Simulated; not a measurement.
Cell and atoms of amorphous La6Nb12O39:

```
La2Nb4O13
1.0
    9.37094    -0.50754    -0.15486
   -0.50754     9.66517    -0.59315
   -0.15486    -0.59315     9.55403
La Nb O
6 12 39
Direct
  0.36569   0.01186   0.55782
  0.81655   0.87845   0.35767
  0.82320   0.15320   0.03765
  0.80084   0.21193   0.62490
  0.81370   0.59815   0.98606
  0.08909   0.28008   0.36437
  0.49946   0.16538   0.28704
  0.59560   0.55152   0.63330
  0.52257   0.29432   0.91323
  0.50999   0.83796   0.13331
  0.31189   0.64183   0.39285
  0.05885   0.53793   0.66397
  0.15848   0.22018   0.78467
  0.63611   0.90225   0.78873
  0.15216   0.95622   0.11764
  0.97987   0.91380   0.75503
  0.79138   0.45532   0.33747
  0.23343   0.54288   0.01268
  0.90666   0.46884   0.76364
  0.01049   0.73014   0.67913
  0.63410   0.02338   0.20203
  0.35445   0.98142   0.18899
  0.60570   0.35064   0.31031
  0.32574   0.18577   0.37796
  0.44732   0.45807   0.94813
  0.13694   0.02071   0.67325
  0.05767   0.59752   0.03097
  0.07788   0.12472   0.13789
  0.20893   0.55947   0.79406
  0.91162   0.10309   0.42113
  0.83141   0.61042   0.24903
  0.48732   0.20799   0.07258
  0.11004   0.31084   0.63526
  0.65083   0.10679   0.80885
  0.81993   0.92855   0.62834
  0.83251   0.90798   0.89908
  0.51651   0.89787   0.93517
  0.89918   0.40304   0.49154
  0.23614   0.80385   0.44606
  0.51860   0.86061   0.62820
  0.68474   0.76925   0.11408
  0.65534   0.68114   0.79051
  0.34501   0.71810   0.04319
  0.26579   0.52232   0.21698
  0.72383   0.59648   0.50083
  0.01835   0.86014   0.21333
  0.14772   0.52984   0.47457
  0.72079   0.35700   0.96557
  0.11885   0.90731   0.92524
  0.96484   0.14163   0.82716
  0.47454   0.75313   0.30525
  0.17616   0.33551   0.95529
  0.42417   0.56802   0.53266
  0.36181   0.19090   0.77402
  0.57917   0.11368   0.45597
  0.89566   0.33563   0.21465
  0.60295   0.37379   0.68248
```

Methods: PBE, scalar-relativistic without spin-orbit coupling; r2SCAN, scalar-relativistic without spin-orbit coupling; HSE06, scalar-relativistic without spin-orbit coupling. Neutral PBE cell, which sets geometry, pressure and energy: sampling: a 2×2×2 Γ-centred mesh; Fermi-Dirac width 0.02 eV; no spin polarisation. Exact exchange is cut at the faces of this 9 Å cell, which leaves hybrid gaps a finite-size error.

A CHGNet melt-quench gave the starting glass, which DFT then relaxed. O atoms were pushed apart during the dynamics, to hinder bonds among them. The hot cell started wider than the set density and was brought back towards it in steps. It is the lowest in DFT energy of 2 quenches. It is a model cell: composition and starting density were chosen by hand, and all elements were melted together. No dispersion term was used. The quench was far faster than any real one, so the model tends to hold more defects than a real film. Values belong to this one cell and scatter from quench to quench. Volume and shape were free in the relaxation.

### Question
Give the pressure, the energy against reference phases and the spacing of the highest filled and lowest empty levels.

### Answer

| Quantity | Result |
|---|---|
| Pressure on a 2×2×2 Γ-centred mesh | 0.07 GPa |
| Largest force and stress component on that mesh (the relaxation ran on the zone centre alone) | 0.08 eV/Å and 0.2 GPa |
| Energy relative to Nb2O5 (C2/m) + hexagonal La2O3 (lowest mix at this level among the phases computed, not always the ambient ones; the mix holds binary oxides only and no ternary crystal such as LaNbO4, so a negative value doesn't make the glass stable against crystallisation) | -0.009 eV/atom |
| Level gap on a 2×2×2 Γ-centred mesh (PBE) | 3.08 eV |
| Level gap at the zone centre (PBE) | 3.15 eV |
| Level gap at the zone centre (r2SCAN) | 3.50 eV |
| Level gap at the zone centre (HSE06) | 4.49 eV |
| Distance between the nearest levels spread over more than a fifth of the atoms or a third of the atoms of their main element (six at least) (PBE, zone centre) | 3.24 eV |

### Question
At PBE and the zone centre, how localised are the states just below and above the Fermi level (participation number: the atoms over which a state spreads)?

### Answer
The highest filled state is spread over 3.7 atoms' worth, largest on O30, with weights by element (charge in smoothed Voronoi cells) O 0.94, La 0.04, Nb 0.02. The lowest empty state is spread over 10.5 atoms' worth, largest on Nb16, with weights by element (charge in smoothed Voronoi cells) Nb 0.64, O 0.33, La 0.03.

At PBE the levels at the filled edge of the gap are localised (band-tail or defect states).

Neighbours within La-La 3.96 Å, La-Nb 3.54 Å, La-O 3.04 Å, Nb-Nb 3.12 Å, Nb-O 2.64 Å, O-O 1.58 Å count as bonded. Two cations that share two anions don't count as bonded, nor two that share one unless they lie closer than La-La 3.85 Å, La-Nb 3.45 Å, Nb-Nb 3.04 Å.
